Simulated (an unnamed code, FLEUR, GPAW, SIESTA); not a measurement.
**SiOs (P2_13, 8 atoms in the cell) computed with different codes at matched settings**

Self-consistent single point.

```
SiOs
1.0
    4.76599     0.00000     0.00000
    0.00000     4.76599     0.00000
    0.00000     0.00000     4.76599
Si Os
4 4
Direct
  0.16476   0.33524   0.66476
  0.33524   0.66476   0.16476
  0.66476   0.16476   0.33524
  0.83524   0.83524   0.83524
  0.87717   0.62283   0.37717
  0.62283   0.37717   0.87717
  0.37717   0.87717   0.62283
  0.12283   0.12283   0.12283
```

Shared settings, as the unnamed code writes them: kpoints.mp_grid.grid = 3 3 3; scf.occupations.method = fixed. Potentials and cutoffs stand in the table.

```tsv
code	model	pressure (GPa)	largest force (eV/Å)	gap on the mesh (eV)	cutoff
unnamed code	LDA (PW92), PAW files made with PBE	-6.83	0.034	0.530	420 eV
SIESTA	LDA PW92, numerical atomic orbitals TZP, PseudoDojo LDA standard norm-conserving potentials (rewritten from UPF to PSML)	-7.01	0.098	0.527	grid 350 Ry
GPAW	LDA (Perdew-Wang 92), GPAW PAW datasets LDA (gpaw-data 1.0.1)	-7.25	0.051	0.524	600 eV
FLEUR	LDA (Perdew-Zunger), all-electron FLAPW (FLEUR), scalar-relativistic valence	–	0.019	0.528	Kmax 4 1/bohr
```

Size of the force on each atom (eV/Å): Sizes of forces hide their directions.

```json
[
 {"code": "unnamed code", "Si1": "0.034", "Si2": "0.034", "Si3": "0.034", "Si4": "0.034", "Os5": "0.021", "Os6": "0.021", "Os7": "0.021", "Os8": "0.021"},
 {"code": "SIESTA", "Si1": "0.098", "Si2": "0.098", "Si3": "0.098", "Si4": "0.098", "Os5": "0.038", "Os6": "0.038", "Os7": "0.038", "Os8": "0.038"},
 {"code": "GPAW", "Si1": "0.051", "Si2": "0.051", "Si3": "0.051", "Si4": "0.051", "Os5": "0.013", "Os6": "0.013", "Os7": "0.013", "Os8": "0.013"},
 {"code": "FLEUR", "Si1": "0.019", "Si2": "0.019", "Si3": "0.019", "Si4": "0.019", "Os5": "0.011", "Os6": "0.011", "Os7": "0.011", "Os8": "0.011"}
]
```

A dash marks a value that a program does not give, or that is left out as unsure.

Gaps are read on the mesh.

On the unnamed code's run: spin-orbit coupling is off.

The spread over the programs that give each value: pressure within 0.42 GPa; largest force within 0.079 eV/Å; gap on the mesh within 0.006 eV.

SIESTA uses small atom-centred bases, whose incompleteness enters pressures, forces and empty levels differently from a plane-wave cutoff. FLEUR treats all electrons, but the usual bases taken here (sphere radii, linearisation, local orbitals, empty states) were not tested for convergence, so the values are no reference for the others. The unnamed code's pressure is given at a fixed set of plane waves, as the other plane-wave codes print theirs; with its correction for the finite basis it is -6.77 GPa.

On the base mesh (6 6 6) the same programs gave: the unnamed code pressure -6.83 GPa, gap on the mesh 0.512 eV; GPAW pressure -7.26 GPa, gap on the mesh 0.505 eV, largest force 0.065 eV/Å (now on Os, where the 3 3 3 mesh gives 0.013 eV/Å, so small forces here are not settled to within the spread between programs); FLEUR gap on the mesh 0.509 eV; SIESTA pressure -7.00 GPa, gap on the mesh 0.507 eV.

The starting cell comes from a database of computed structures (which also holds hypothetical and non-ambient phases and stackings), without a prior relaxation at this level.

Left out of this page: CP2K (on another mesh); Elk (unsound by tests on forces, stress, charge or solver warnings).

Keys are those of the unnamed code.
